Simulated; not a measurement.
Take CaO in the rock salt structure (space group Fm-3m, No. 225; a = 4.7671 Å) as the base. Axes: x, y, z lie along the cube axes.

The values are results of PBEsol, without spin-orbit coupling, not measurements.

Modification: every lattice vector is stretched by 3.00 %, atoms relaxed at fixed cell.

### Question
Predict the stress tensor and what it implies for the stiffness.

### Answer
Stress of the strained cell less that of the base (GPa, compression positive):
```
  -8.43    0.00    0.00
   0.00   -8.43    0.00
   0.00    0.00   -8.43
```

Then B = −ΔP/(ΔV/V₀) with ΔV/V₀ = 0.0927 gives secant stiffness values (nonlinear terms included at this strain): B ≈ 91 GPa.

As a check, the harmonic strain energy −½ V₀ Δσ:ε is 32 meV/atom; the computed energy rise is 36 meV/atom.

No phonon test of stability was made.
